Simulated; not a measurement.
The reference is BeS in the zinc blende structure (space group F-43m, No. 216; a = 4.8760 Å). Axes: x, y, z lie along the cube axes.

Levels (PAW): PBE (420 eV, scalar-relativistic without spin-orbit coupling); HSE06 (420 eV, no SOC).

Its gap is 3.15 eV with PBE and 4.09 eV with HSE06.

Modification: uniaxial stress, 8 GPa tension along x, with the cell and atoms free to relax against it.

With PBE the gap becomes 2.89 eV.

If the HSE06 correction stayed the same, what would the HSE06 gap be, and what does the HSE06 run give?

A rigid correction of +0.94 eV gives 3.83 eV. The HSE06 run gives 3.83 eV, so the two effects roughly add.

Single points use the geometry relaxed with PBE. HSE06 gaps are upper bounds (no full band path). Load acts through the strain it causes; cell and atoms are relaxed under it. Beyond what the load breaks, stability against distortions was not tested.
